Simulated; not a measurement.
Starting structure for Cl on the 1x1 (0001) surface of W2C (cut with top plane 3 W), one in a 1x1 cell, started at the site 'bridge W-W (span 2.9 Å)'.

Host crystal: W2C, a metal or without a clear band gap (PBE).

```
CELL_PARAMETERS angstrom
      5.24244     0.00000     0.00000
     -2.62122     4.54009     0.00000
      0.00000     0.00000    26.50000
ATOMIC_POSITIONS crystal
  W  0.00000 0.68516 0.36822
  W  0.31484 0.31484 0.36822
  W  0.68516 0.00000 0.36822
  C  0.33333 0.66667 0.40871
  C  0.66667 0.33333 0.40871
  W  0.00000 0.33102 0.45508
  W  0.33102 0.00000 0.45508
  W  0.66898 0.66898 0.45508
  C  0.00000 0.00000 0.50000
  W  0.00000 0.66898 0.54492
  W  0.33102 0.33102 0.54492
  W  0.66898 0.00000 0.54492
  C  0.33333 0.66667 0.59129
  C  0.66667 0.33333 0.59129
  W  0.00000 0.31484 0.63178
  W  0.31484 0.00000 0.63178
  W  0.68516 0.68516 0.63178
  Cl 0.00000 0.84258 0.71858
```

Method: PBE (plane waves to 420 eV, PAW).

Model: 18-atom slab, 7.0 Å thick at the start under the adsorbate (thin: gaps and levels are the slab's own), 6x6x1 mesh, Fermi-Dirac 0.1 eV, dipole correction, 8 atoms held, the rest relaxed; start symmetry kept, larger cells not searched; no spin, no spin-orbit, no U, no dispersion correction. Held atoms (counted from 1): 1, 2, 3, 4, 5, 6, 7, 8.

Which atoms move most when this structure relaxes, how far, and what energy is gained?

the energy falls by 0.63 eV. At the end it is bonded to 3 W. In PBE it is, or lies within 0.03 eV of, the lowest of the starts that converged. Moves over a fifth of the largest (Å, atoms counted from 1):

| atom | Δx | Δy | Δz |
|---|---|---|---|
| Cl18 | -0.41 | 0.72 | -0.39 |

Path of the relaxation:

| step | E − E_final (eV) | largest force component (eV/Å) |
|---|---|---|
| 1 | 0.631 | 1.413 |
| 2 | 0.391 | 0.373 |
| 3 | 0.280 | 0.447 |
| 4 | 0.162 | 0.468 |
| 5 | 0.046 | 0.322 |
| 6 | 0.001 | 0.126 |
| 7 | 0.000 | 0.053 |
| 8 | 0.000 | 0.004 |
